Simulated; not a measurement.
We consider BaS3 (P-42₁m, No. 113), described by LDA (plane waves, PAW).

Numerical settings: plane-wave cutoff 500 eV, 6×6×10 k mesh (along the axes of the cell as run), Fermi–Dirac smearing 0.05 eV, scalar-relativistic PAW data made under PBE.

Cell (relaxed at this level):

```
BaS3
1.0
    6.71367     0.00000     0.00000
    0.00000     6.71367     0.00000
    0.00000     0.00000     4.04076
Ba S
2 6
Direct
  0.00000   0.00000   0.00000
  0.50000   0.50000   0.00000
  0.00000   0.50000   0.20472
  0.50000   0.00000   0.79528
  0.18294   0.31706   0.48568
  0.68294   0.18294   0.51432
  0.31706   0.81706   0.51432
  0.81706   0.68294   0.48568
```

Q: Give the computed band gap.

A: 
- band gap: 1.28 eV (on the SCF k mesh)

Note: the volume lies 7 % below that of the published cell.

Spin–orbit coupling is not included.

The result took roughly 3 core-minutes.

The program is a quantum-chemistry and plane-wave code.
